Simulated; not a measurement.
Structures of equal composition on the (113) surface of silicon: 1 pair of surface atoms bonded, one H, on a paired Si at depth 0.0 Å; 1 pair of surface atoms bonded, one H, on a one-bond Si at depth 0.4 Å. The slabs share one bottom face, and each structure is named by its start. These are constructed structures in small cells; real faces may alloy, dewet or reconstruct in larger ones, and not all known structures of the face are among them. Slabs of about 17 Å, Fermi-Dirac smearing of 0.025 eV. Bottom of the slabs: built like the top, H on every dangling bond, free. Relaxed from the named starts with such symmetry as they have, on meshes of like density; energies extrapolated to zero smearing; spin only where a row says so; no spin-orbit coupling, no U. Brackets mark spin-polarised runs, whose order is one that fits the cell. Where a second, spin-polarised start was run, the lower counts.

All values below come from PBE (plane waves to 420 eV, PAW).

Task: Rank these by energy per 1x1 cell (lowest first), as PBE gives it.

Result: 1 pair of surface atoms bonded, one H, on a paired Si at depth 0.0 Å (0.000 eV [spin, 1.0 μB per 2x1 cell, the cell that was run], gap 0.38 eV on the mesh), 1 pair of surface atoms bonded, one H, on a one-bond Si at depth 0.4 Å (0.010 eV [spin, 1.0 μB per 2x1 cell], gap 0.29 eV on the mesh)
